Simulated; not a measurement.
System: interstitial B in 4H silicon carbide (charge state +1). Computed with PBE, PAW (plane waves to 420 eV).

Settings: 72 host sites, the relaxed PBE lattice, the Γ point alone, smearing 0.01 eV, spin-restricted, no image-charge correction. No zero-point or tunnelling terms. The charge state is imposed; whether it is stable for some Fermi level was not computed. Sites that were not tried may lie lower. The start lies 0.42 eV above the lowest site run (PBE).

Barriers: single points on a 2×2×2 k-point mesh shifted by half a step along c at the bands' geometries (they differ from the bands' own by up to 0.16 eV, and are uncertain by about as much).

Relaxed starting cell (atoms counted from 1):

```
BC36Si36
1.0
    9.28226     0.00000     0.00000
   -4.64113     8.03868     0.00000
    0.00000     0.00000    10.12928
Si C B
36 36 1
Direct
  0.00412   0.00620   0.50201
  0.00144   0.33585   0.50040
  0.00100   0.67268   0.49942
  0.33347   0.99991   0.49973
  0.33329   0.33067   0.49998
  0.33873   0.67268   0.49941
  0.66911   0.00620   0.50201
  0.66441   0.33069   0.49997
  0.67891   0.69071   0.51253
  0.00002   0.00082   0.00112
  0.00042   0.33380   0.99974
  0.00134   0.66648   0.99885
  0.33389   0.00073   0.00063
  0.33063   0.33062   0.99757
  0.33220   0.66648   0.99885
  0.66784   0.00083   0.00112
  0.66703   0.33062   0.99757
  0.66494   0.66285   0.00327
  0.22310   0.11119   0.74993
  0.22246   0.44471   0.74907
  0.22248   0.77793   0.74851
  0.55513   0.11119   0.74992
  0.55513   0.44321   0.75044
  0.55576   0.78005   0.75313
  0.88987   0.11270   0.75065
  0.88929   0.44471   0.74907
  0.89133   0.78005   0.75312
  0.10928   0.22181   0.24920
  0.11169   0.55635   0.24970
  0.11361   0.89237   0.24954
  0.44912   0.23122   0.25088
  0.42869   0.54535   0.24086
  0.44579   0.89236   0.24954
  0.77955   0.22181   0.24920
  0.78368   0.54537   0.24086
  0.78194   0.89684   0.25243
  0.00089   0.00101   0.68928
  0.00070   0.33435   0.68726
  0.99859   0.66684   0.68690
  0.33350   0.99996   0.68717
  0.33431   0.33414   0.68739
  0.33529   0.66684   0.68690
  0.66716   0.00101   0.68928
  0.66687   0.33414   0.68739
  0.66787   0.66871   0.69274
  0.00068   0.00157   0.18803
  0.00093   0.33484   0.18740
  0.00333   0.66893   0.18678
  0.33509   0.00316   0.18820
  0.32802   0.32930   0.18375
  0.33263   0.66892   0.18677
  0.66793   0.00158   0.18803
  0.66832   0.32931   0.18375
  0.66770   0.66839   0.20397
  0.22138   0.10949   0.93808
  0.22240   0.44474   0.93787
  0.22270   0.77835   0.93742
  0.55516   0.10949   0.93808
  0.55475   0.44245   0.94023
  0.55627   0.77668   0.94300
  0.88932   0.11160   0.93942
  0.88938   0.44474   0.93787
  0.88745   0.77667   0.94299
  0.11269   0.22564   0.43874
  0.11313   0.55922   0.43900
  0.11142   0.89201   0.43857
  0.44408   0.22114   0.43860
  0.45175   0.55257   0.43313
  0.44761   0.89201   0.43857
  0.77997   0.22565   0.43874
  0.76786   0.55260   0.43313
  0.78405   0.90106   0.44101
  0.61513   0.56327   0.35008
```
Cell charge +1.

End state 1 differs by these moves (Å; atoms that move under 0.08 Å are left out):

```csv
atom,element,Δx,Δy,Δz
5,Si,-0.11,-0.03,0.07
8,Si,0.11,-0.03,0.07
9,Si,0.00,-0.08,-0.06
32,Si,0.17,0.05,0.04
35,Si,-0.17,0.05,0.04
54,C,0.00,0.03,-0.21
67,C,0.00,0.12,-0.04
73,B,0.00,-0.95,0.44
```

Problem. Predict the forward and backward barriers to end state 1 from PBE, PAW.

Solution. forward 0.048 eV, backward 0.46 eV; at the saddle point atom 73 has neighbours 2 C at 1.63, C at 2.14; Si at 2.03, 2 Si at 2.05 Å. The saddle point's order was not checked, and it lies on a symmetry element of the cell, where a band can be held.
